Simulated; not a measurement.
**Ir, response to strain**

The reference is Ir in the fcc (Cu type) structure (space group Fm-3m, No. 225; a = 3.871 Å). Axes: x, y, z lie along the cube axes.

Strains are applied to the cell and any free atomic positions relax; under biaxial strain the out-of-plane vector relaxes too.

Method: PBE (PAW; 420 eV plane waves; without spin-orbit coupling).

Notes on the quantities. pressure: mean of the normal stresses; energy relative to the base: free energy F.

```csv
variant,pressure,energy relative to the base,shortest interatomic distance,space group
base,0.0 GPa,0 meV/atom,2.737 Å,Fm-3m (No. 225)
"biaxial strain −1.51 %, plane normal [001]",7.0 GPa,+14 meV/atom,2.696 Å,I4/mmm (No. 139)
"biaxial strain −1.43 %, plane normal [001]",6.6 GPa,+12 meV/atom,2.698 Å,I4/mmm (No. 139)
isotropic strain +0.55 %,-5.5 GPa,+4.2 meV/atom,2.752 Å,Fm-3m (No. 225)
uniaxial strain ε_xx = +0.33 %,-1.1 GPa,+0.3 meV/atom,2.737 Å,I4/mmm (No. 139)
tensor shear ε_yz = −0.94 %,0.2 GPa,+4.0 meV/atom,2.711 Å,Immm (No. 71)
```

Without a gap, meshes like the base's 21×21×21 leave anisotropic stresses uncertain by several tenths of a GPa, and small strain energies with them. Relaxations started from symmetric cells, and stability against distortions was not tested. The final runs are not spin-polarised.
